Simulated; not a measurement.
Consider this model of amorphous B₆₀O₉₀.

```yaml
crystal:
  lattice:
    - [12.81673, 0.10447, -0.19317]
    - [0.10447, 12.28315, -0.54317]
    - [-0.19317, -0.54317, 12.50173]
  atoms:
    - { symbol: B, position: [0.28463, 0.50192, 0.99593] }
    - { symbol: B, position: [0.49429, 0.68927, 0.84748] }
    - { symbol: B, position: [0.12882, 0.23039, 0.12275] }
    - { symbol: B, position: [0.06925, 0.14940, 0.79279] }
    - { symbol: B, position: [0.21562, 0.41166, 0.15554] }
    - { symbol: B, position: [0.11830, 0.79627, 0.86651] }
    - { symbol: B, position: [0.76873, 0.11291, 0.64738] }
    - { symbol: B, position: [0.59764, 0.73680, 0.20456] }
    - { symbol: B, position: [0.95198, 0.82631, 0.76215] }
    - { symbol: B, position: [0.05770, 0.02653, 0.47940] }
    - { symbol: B, position: [0.47395, 0.25354, 0.09081] }
    - { symbol: B, position: [0.71539, 0.42560, 0.82009] }
    - { symbol: B, position: [0.62195, 0.28037, 0.48058] }
    - { symbol: B, position: [0.11313, 0.20562, 0.41758] }
    - { symbol: B, position: [0.55375, 0.55066, 0.52935] }
    - { symbol: B, position: [0.86769, 0.02769, 0.50517] }
    - { symbol: B, position: [0.43685, 0.95972, 0.80985] }
    - { symbol: B, position: [0.90176, 0.48697, 0.83018] }
    - { symbol: B, position: [0.93949, 0.01790, 0.84667] }
    - { symbol: B, position: [0.49779, 0.91028, 0.19934] }
    - { symbol: B, position: [0.92576, 0.41927, 0.09930] }
    - { symbol: B, position: [0.83689, 0.05762, 0.01469] }
    - { symbol: B, position: [0.96767, 0.33997, 0.41309] }
    - { symbol: B, position: [0.82000, 0.69079, 0.50161] }
    - { symbol: B, position: [0.94836, 0.52822, 0.51919] }
    - { symbol: B, position: [0.18876, 0.28955, 0.76306] }
    - { symbol: B, position: [0.57837, 0.67482, 0.38497] }
    - { symbol: B, position: [0.26845, 0.75310, 0.51024] }
    - { symbol: B, position: [0.77059, 0.78722, 0.67508] }
    - { symbol: B, position: [0.92458, 0.72949, 0.35157] }
    - { symbol: B, position: [0.68754, 0.99448, 0.50817] }
    - { symbol: B, position: [0.20839, 0.11396, 0.67079] }
    - { symbol: B, position: [0.74624, 0.90053, 0.08104] }
    - { symbol: B, position: [0.32204, 0.80363, 0.84919] }
    - { symbol: B, position: [0.35948, 0.57280, 0.48968] }
    - { symbol: B, position: [0.56026, 0.84796, 0.50332] }
    - { symbol: B, position: [0.42391, 0.09569, 0.20197] }
    - { symbol: B, position: [0.03328, 0.51693, 0.69401] }
    - { symbol: B, position: [0.61425, 0.37896, 0.09597] }
    - { symbol: B, position: [0.33569, 0.80301, 0.18393] }
    - { symbol: B, position: [0.24756, 0.14895, 0.26990] }
    - { symbol: B, position: [0.67136, 0.22571, 0.78323] }
    - { symbol: B, position: [0.94716, 0.22671, 0.04518] }
    - { symbol: B, position: [0.48338, 0.25003, 0.59903] }
    - { symbol: B, position: [0.61626, 0.75816, 0.01226] }
    - { symbol: B, position: [0.90336, 0.83376, 0.17808] }
    - { symbol: B, position: [0.77998, 0.38000, 0.20616] }
    - { symbol: B, position: [0.96548, 0.59196, 0.00927] }
    - { symbol: B, position: [0.11261, 0.69476, 0.37942] }
    - { symbol: B, position: [0.29870, 0.43076, 0.34693] }
    - { symbol: B, position: [0.02385, 0.80146, 0.03737] }
    - { symbol: B, position: [0.58962, 0.86277, 0.70950] }
    - { symbol: B, position: [0.45418, 0.41870, 0.00591] }
    - { symbol: B, position: [0.44559, 0.32193, 0.43126] }
    - { symbol: B, position: [0.22943, 0.95187, 0.54265] }
    - { symbol: B, position: [0.49484, 0.14391, 0.76391] }
    - { symbol: B, position: [0.23000, 0.72954, 0.23663] }
    - { symbol: B, position: [0.18354, 0.48830, 0.82582] }
    - { symbol: B, position: [0.59577, 0.55652, 0.72515] }
    - { symbol: B, position: [0.78608, 0.29317, 0.37936] }
    - { symbol: O, position: [0.60406, 0.66108, 0.27890] }
    - { symbol: O, position: [0.34410, 0.09662, 0.27265] }
    - { symbol: O, position: [0.21871, 0.77771, 0.83912] }
    - { symbol: O, position: [0.10076, 0.25638, 0.81277] }
    - { symbol: O, position: [0.09232, 0.83955, 0.96805] }
    - { symbol: O, position: [0.68358, 0.05099, 0.60863] }
    - { symbol: O, position: [0.20017, 0.16813, 0.17473] }
    - { symbol: O, position: [0.20625, 0.53365, 0.92783] }
    - { symbol: O, position: [0.94404, 0.47154, 0.73041] }
    - { symbol: O, position: [0.54438, 0.84172, 0.60976] }
    - { symbol: O, position: [0.76139, 0.18966, 0.73258] }
    - { symbol: O, position: [0.66641, 0.85723, 0.01607] }
    - { symbol: O, position: [0.95096, 0.52505, 0.08969] }
    - { symbol: O, position: [0.31566, 0.78319, 0.29146] }
    - { symbol: O, position: [0.00889, 0.67691, 0.39655] }
    - { symbol: O, position: [0.37726, 0.35475, 0.35360] }
    - { symbol: O, position: [0.98654, 0.11809, 0.84913] }
    - { symbol: O, position: [0.79875, 0.83678, 0.15156] }
    - { symbol: O, position: [0.59487, 0.15317, 0.80363] }
    - { symbol: O, position: [0.26566, 0.48653, 0.10167] }
    - { symbol: O, position: [0.15085, 0.33551, 0.10182] }
    - { symbol: O, position: [0.42868, 0.06962, 0.80088] }
    - { symbol: O, position: [0.45146, 0.20746, 0.68833] }
    - { symbol: O, position: [0.25292, 0.74553, 0.12955] }
    - { symbol: O, position: [0.69248, 0.83654, 0.73501] }
    - { symbol: O, position: [0.40977, 0.86259, 0.14527] }
    - { symbol: O, position: [0.93465, 0.44579, 0.43986] }
    - { symbol: O, position: [0.86737, 0.76943, 0.72112] }
    - { symbol: O, position: [0.12313, 0.07720, 0.72291] }
    - { symbol: O, position: [0.95944, 0.98460, 0.46720] }
    - { symbol: O, position: [0.57380, 0.28236, 0.12502] }
    - { symbol: O, position: [0.87393, 0.99538, 0.92637] }
    - { symbol: O, position: [0.75347, 0.75490, 0.56779] }
    - { symbol: O, position: [0.07146, 0.30880, 0.40971] }
    - { symbol: O, position: [0.94320, 0.56446, 0.90329] }
    - { symbol: O, position: [0.41773, 0.31617, 0.02173] }
    - { symbol: O, position: [0.95478, 0.93893, 0.76511] }
    - { symbol: O, position: [0.51446, 0.62638, 0.75279] }
    - { symbol: O, position: [0.22862, 0.39002, 0.78922] }
    - { symbol: O, position: [0.94389, 0.33536, 0.02357] }
    - { symbol: O, position: [0.06697, 0.13831, 0.48376] }
    - { symbol: O, position: [0.38629, 0.49191, 0.96303] }
    - { symbol: O, position: [0.22671, 0.41553, 0.26458] }
    - { symbol: O, position: [0.77754, 0.99280, 0.45086] }
    - { symbol: O, position: [0.86854, 0.60298, 0.53914] }
    - { symbol: O, position: [0.72635, 0.26643, 0.46282] }
    - { symbol: O, position: [0.60422, 0.93729, 0.46467] }
    - { symbol: O, position: [0.60418, 0.59020, 0.44630] }
    - { symbol: O, position: [0.39295, 0.72200, 0.86375] }
    - { symbol: O, position: [0.55480, 0.44735, 0.03536] }
    - { symbol: O, position: [0.73980, 0.34091, 0.29548] }
    - { symbol: O, position: [0.60886, 0.69863, 0.09984] }
    - { symbol: O, position: [0.20152, 0.16993, 0.36664] }
    - { symbol: O, position: [0.03550, 0.53203, 0.58729] }
    - { symbol: O, position: [0.52920, 0.90324, 0.79196] }
    - { symbol: O, position: [0.50436, 0.02075, 0.21050] }
    - { symbol: O, position: [0.34838, 0.91079, 0.84030] }
    - { symbol: O, position: [0.89115, 0.26510, 0.38513] }
    - { symbol: O, position: [0.55023, 0.31416, 0.40587] }
    - { symbol: O, position: [0.14641, 0.68346, 0.27457] }
    - { symbol: O, position: [0.13789, 0.95160, 0.48236] }
    - { symbol: O, position: [0.26326, 0.04344, 0.60315] }
    - { symbol: O, position: [0.29086, 0.85963, 0.54433] }
    - { symbol: O, position: [0.81779, 0.42516, 0.85046] }
    - { symbol: O, position: [0.71371, 0.40922, 0.12433] }
    - { symbol: O, position: [0.58917, 0.25519, 0.57950] }
    - { symbol: O, position: [0.66563, 0.52121, 0.79933] }
    - { symbol: O, position: [0.42389, 0.16823, 0.12584] }
    - { symbol: O, position: [0.86399, 0.09494, 0.59967] }
    - { symbol: O, position: [0.97490, 0.87408, 0.11022] }
    - { symbol: O, position: [0.03744, 0.18100, 0.08632] }
    - { symbol: O, position: [0.28843, 0.52239, 0.41775] }
    - { symbol: O, position: [0.88430, 0.39560, 0.19664] }
    - { symbol: O, position: [0.41108, 0.28627, 0.52529] }
    - { symbol: O, position: [0.23795, 0.22079, 0.68764] }
    - { symbol: O, position: [0.03921, 0.76949, 0.79154] }
    - { symbol: O, position: [0.61166, 0.52587, 0.61826] }
    - { symbol: O, position: [0.00189, 0.69321, 0.04055] }
    - { symbol: O, position: [0.65642, 0.33257, 0.81945] }
    - { symbol: O, position: [0.57732, 0.84637, 0.23262] }
    - { symbol: O, position: [0.52776, 0.76578, 0.42908] }
    - { symbol: O, position: [0.85797, 0.16685, 0.03554] }
    - { symbol: O, position: [0.34352, 0.67699, 0.53375] }
    - { symbol: O, position: [0.11820, 0.54139, 0.75967] }
    - { symbol: O, position: [0.17360, 0.72338, 0.46626] }
    - { symbol: O, position: [0.83042, 0.72540, 0.40012] }
    - { symbol: O, position: [0.77132, 0.00897, 0.07926] }
    - { symbol: O, position: [0.45071, 0.52057, 0.51753] }
    - { symbol: O, position: [0.94123, 0.78901, 0.26702] }
    - { symbol: O, position: [0.57433, 0.71570, 0.91751] }
```

Methods: PBE, scalar-relativistic without spin-orbit coupling; r2SCAN, scalar-relativistic without spin-orbit coupling. Neutral PBE cell, which sets geometry, pressure and energy: sampling: a 2×2×2 Γ-centred mesh; Fermi-Dirac width 0.02 eV; no spin polarisation.

Preparation: random packing, a CHGNet melt and quench, and a DFT relaxation. O atoms were pushed apart during the dynamics, to hinder bonds among them. The hot cell started wider than the set density and was brought back towards it in steps. It is the lowest in DFT energy of 4 quenches. It is a model cell: composition and starting density were chosen by hand, and all elements were melted together. No dispersion term was used. The quench was far faster than any real one, so the model tends to hold more defects than a real film. Values belong to this one cell and scatter from quench to quench. The volume was held where the preparation left it and the shape relaxed.

Give the pressure, the energy against reference phases and the spacing of the highest filled and lowest empty levels.


| Item | Result |
|---|---|
| Pressure on a 2×2×2 Γ-centred mesh | 1.01 GPa |
| Largest force and stress component on that mesh (the relaxation ran on the zone centre alone) | 0.03 eV/Å and 1.1 GPa |
| Energy relative to B2O3 (P3_121) (lowest mix at this level among the phases computed, not always the ambient ones) | 0.030 eV/atom |
| Level gap on a 2×2×2 Γ-centred mesh (PBE) | 5.81 eV |
| Level gap at the zone centre (PBE) | 5.81 eV |
| Level gap at the zone centre (r2SCAN) | 6.38 eV |
| Distance between the nearest levels spread over more than a fifth of the atoms or a third of the atoms of their main element (six at least) (PBE, zone centre) | 6.17 eV |

At PBE and the zone centre, how localised are the states just below and above the Fermi level (participation number: the atoms over which a state spreads)?

The highest filled state is spread over 5.3 atoms' worth, largest on O141, with weights by element (charge in smoothed Voronoi cells) O 0.94, B 0.06. The lowest empty state is spread over 127.7 atoms' worth, largest on O74, with weights by element (charge in smoothed Voronoi cells) O 0.65, B 0.35.

At PBE the levels at the filled edge of the gap are localised (band-tail or defect states), and the nearest spread-out levels lie 6.2 eV apart at the zone centre.

Cut-offs for bonds: B-B 1.97 Å, B-O 1.62 Å, O-O 1.58 Å. Two cations that share two anions don't count as bonded, nor two that share one unless they lie closer than B-B 1.80 Å.

Added carriers, by PBE, scalar-relativistic without spin-orbit coupling on the zone centre alone. Charged cells keep the cell fixed and stand in a uniform background, with no image correction, at a width of 0.01 eV; where the count is odd the moment is locked at 1 μB, unless the neutral cell bore moments. Each starts from the undistorted neutral geometry alone. PBE's self-interaction favours spread-out carriers, so it can miss traps that a hybrid finds.

What happens at PBE when the cell takes an extra electron and the atoms relax?

Relaxation lowers the charged cell by 0.71 eV. The largest moves are O132 1.15 Å, B35 0.92 Å, O134 0.86 Å, B54 0.85 Å. The level that holds the added charge spreads over 6.6 atoms' worth, most on B35 (weight 0.27): a partly localised carrier. No bond crosses its cut-off with a change of over 0.15 Å. Made neutral again at that geometry, the cell lies +2.88 eV from the neutral start.

What happens at PBE when the cell takes a hole and the atoms relax?

Relaxation lowers the charged cell by 0.05 eV. The largest moves are O138 0.13 Å, O74 0.12 Å, O84 0.10 Å, O63 0.08 Å. The level that was emptied spreads over 27.2 atoms' worth, most on O141 (weight 0.11): a partly localised carrier. No bond crosses its cut-off with a change of over 0.15 Å. Made neutral again at that geometry, the cell lies +0.07 eV from the neutral start.
